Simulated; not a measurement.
Some atoms of an NVE trajectory of PbTiO3 (tetragonal perovskite), cell Ti18Pb18O54, with the crystal as the starting point [in the run: it stayed crystalline; mean temperature 553 K (target 540 K); density 7.05 g/cm³, volume +13 % from the start crystal's; cell edges -1, -1, +15 % from the start crystal's; besides heat or pressure, so large a change may be the level's miss, or another phase or state]; time step 1.5 fs, velocity Verlet. All values below come from PBE (plane waves, PAW). On the run's last frame a denser k-mesh moved the forces by 0.020 eV/Å rms, the static pressure by -0.11 GPa and the free energy by -4 meV/atom, which is about how far such values are converged.

| atom | mass (u) | x y z (Å) | v (Å/fs) | F (eV/Å) |
|---|---|---|---|---|
| O12 | 15.999 | -0.03186 5.68377 2.99490 | -0.009765 -0.007663 -0.001013 | -0.7143 0.8929 0.0310 |
| Ti19 | 47.867 | 2.08050 5.62306 7.30781 | -0.000184 -0.002068 0.003123 | -0.2949 -1.0981 1.0527 |
| Ti29 | 47.867 | 1.94304 9.35395 7.45068 | -0.000903 0.003262 0.001689 | 1.1806 0.6979 -0.1881 |
| Ti39 | 47.867 | 5.84910 1.79589 7.44078 | -0.000189 -0.000068 0.000300 | 0.4754 1.6707 -1.8123 |
| O48 | 15.999 | 5.94025 3.89939 7.97382 | -0.000927 0.007698 -0.004089 | -0.1145 -0.7069 0.2188 |
| O66 | 15.999 | 9.78266 1.81452 5.63635 | 0.003023 -0.007429 -0.001837 | 0.0013 0.2571 -0.7278 |

**Question.** Give their positions one step later.

**Answer.** x' = x + vΔt + FΔt²/(2m), with 1 eV/(Å·u) = 0.0096485 Å/fs².
```json
[
 {"atom": "O12", "x' y' z' (Å)": "-0.04699 5.67288 2.99341"},
 {"atom": "Ti19", "x' y' z' (Å)": "2.08016 5.61971 7.31274"},
 {"atom": "Ti29", "x' y' z' (Å)": "1.94196 9.35900 7.45317"},
 {"atom": "Ti39", "x' y' z' (Å)": "5.84893 1.79617 7.44082"},
 {"atom": "O48", "x' y' z' (Å)": "5.93878 3.91046 7.96784"},
 {"atom": "O66", "x' y' z' (Å)": "9.78720 1.80355 5.63311"}
]
```
